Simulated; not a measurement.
The parent structure is K2S in the anti-fluorite structure (space group Fm-3m, No. 225).

```xyz
3
Lattice="0.0000 3.6680 3.6680 3.6680 0.0000 3.6680 3.6680 3.6680 0.0000" Properties=species:S:1:pos:R:3 pbc="T T T"
S      0.0000     0.0000     0.0000
K      1.8340     1.8340     1.8340
K      5.5021     5.5021     5.5021
```

Calculations: Kohn–Sham DFT with the PBEsol functional, run with PAW and 420 eV plane waves, no spin-orbit coupling.

Base values:

The band gap is 2.35 eV and the gap character comes out as indirect, X → Γ. The density comes out as 1.85 g/cm³.

Perturbation: Te takes the place of S on all its sites; the structure is relaxed again.

How does this affect the band gap?

The band gap decreases by 0.183 eV, from 2.35 eV to 2.16 eV.

Predict the new gap character.

The gap character goes from indirect, X → Γ to indirect, L → Γ.

How does this affect the density?

The density rises by 0.73 g/cm³ to 2.58 g/cm³.

Spin-orbit coupling, missing from the scalar runs, can matter with Te. No phonon test of stability was made.
